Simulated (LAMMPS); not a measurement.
Simulation of Ni3Al (L1_2), 4000 atoms, at 990 K and 2 GPa, heated as the crystal.

Computed with classical MD, pair style eam/alloy, file NiAlH_jea.eam.alloy, run in LAMMPS.

Starting crystal:

```
AlNi3
1.0
    3.57000     0.00000     0.00000
    0.00000     3.57000     0.00000
    0.00000     0.00000     3.57000
Al Ni
1 3
Direct
  0.00000   0.00000   0.00000
  0.00000   0.50000   0.50000
  0.50000   0.00000   0.50000
  0.50000   0.50000   0.00000
```

Question: What does the simulation give for the state found, the most common Ni-Al-Ni angle, the coordination number of Al by Ni?

Answer: state found: crystal; no diffusion seen in 30 ps; most common Ni-Al-Ni angle: at the 3° bin centred on 58.5°, after smoothing over three bins (mean of all 97°); coordination number of Al by Ni: 12.0 (counted to 3.46 Å).

Caution: a run this short can hold a crystal over, or a liquid under, the potential's own melting point, which these runs don't give.
